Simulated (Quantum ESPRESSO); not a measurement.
Input and output of a self-consistent single point for CsPbCl3 (Amm2, 10 atoms in the cell) (Quantum ESPRESSO).

Level of theory: PBEsol-D3(BJ), PseudoDojo standard norm-conserving (PBESOL) pseudopotentials (plane waves; Quantum ESPRESSO).

```
CELL_PARAMETERS angstrom
      5.75528     0.00000     0.00000
      0.00000     5.56907     5.56861
      0.00000    -5.56907     5.56861
ATOMIC_POSITIONS crystal
  Cs 0.50000 0.50744 0.50744
  Cs 0.50000 0.00571 0.00571
  Pb 0.00000 0.50708 0.00732
  Pb 0.00000 0.00732 0.50708
  Cl 0.00000 0.19797 0.81639
  Cl 0.00000 0.81639 0.19797
  Cl 0.50000 0.00698 0.50784
  Cl 0.50000 0.50784 0.00698
  Cl 0.00000 0.69872 0.69872
  Cl 0.00000 0.31657 0.31657
```

Reference input (self-consistent single point, DFT, PBEsol, plane waves, PseudoDojo standard norm-conserving (PBESOL) pseudopotentials): ecutwfc = 65 Ry; occupations = fixed; potentials = {Cs: Cs.upf, Pb: Pb.upf, Cl: Cl.upf}; K_POINTS = automatic 3 2 2 0 0 0; nbnd = 48; conv_thr = 1e-09 Ry; mixing_beta = 0.4. This run's input differs from it in these lines:

```diff
@@ -14,2 +14,5 @@
   nbnd = 48
+  vdw_corr = 'grimme-d3'
+  dftd3_version = 4
+  dftd3_threebody = .false.
 /
```

The program printed (abridged):

```
     Self-consistent Calculation

     iteration #  1     ecut=    65.00 Ry     beta= 0.40

     Threshold (ethr) on eigenvalues was too large:
     Diagonalizing with lowered threshold

     total energy              =    -570.05804665 Ry
     estimated scf accuracy    <       0.40207374 Ry

     iteration #  2     ecut=    65.00 Ry     beta= 0.40

     total energy              =    -570.13203016 Ry
     estimated scf accuracy    <       0.01996169 Ry

     iteration #  3     ecut=    65.00 Ry     beta= 0.40

     total energy              =    -570.13536345 Ry
     estimated scf accuracy    <       0.00543520 Ry

   [... 5 blocks of this kind left out ...]

     iteration #  9     ecut=    65.00 Ry     beta= 0.40

     total energy              =    -570.13627380 Ry
     estimated scf accuracy    <       0.00000001 Ry

     iteration # 10     ecut=    65.00 Ry     beta= 0.40
     End of self-consistent calculation

     highest occupied, lowest unoccupied level (ev):     3.0776    5.8880

!    total energy              =    -570.13627381 Ry
     estimated scf accuracy    <          6.4E-10 Ry

     DFT-D3 Dispersion         =      -0.13735030 Ry

     convergence has been achieved in  10 iterations

     Forces acting on atoms (cartesian axes, Ry/au):

     atom    1 type  1   force =     0.00000000    0.00000000    0.00002158
     atom    2 type  1   force =     0.00000000    0.00000000   -0.00007109
     atom    3 type  2   force =     0.00000000    0.00001100    0.00003064
     atom    4 type  2   force =     0.00000000   -0.00001100    0.00003064
     atom    5 type  3   force =     0.00000000   -0.00048823    0.00000128
     atom    6 type  3   force =     0.00000000    0.00048823    0.00000128
   [... lines left out ...]

     Total force =     0.001172     Total SCF correction =     0.000024

          total   stress  (Ry/bohr**3)                   (kbar)     P=      -17.06
  -0.00013992   0.00000000   0.00000000          -20.58        0.00        0.00
   0.00000000  -0.00010377   0.00000000            0.00      -15.27        0.00
   0.00000000   0.00000000  -0.00010428            0.00        0.00      -15.34

   JOB DONE.
```

The run converged in 10 iterations. Against the reference run the pressure goes from -0.87 to -1.71 GPa, the largest force hardly changes (0.014 to 0.017 eV/Å) and the gap on the mesh stays at 2.810 eV.

The starting cell comes from a database of computed structures (which also holds hypothetical and non-ambient phases and stackings), without a prior relaxation at this level. Spin-orbit coupling is off.

Cost on one core of a shared machine: roughly 3 min.
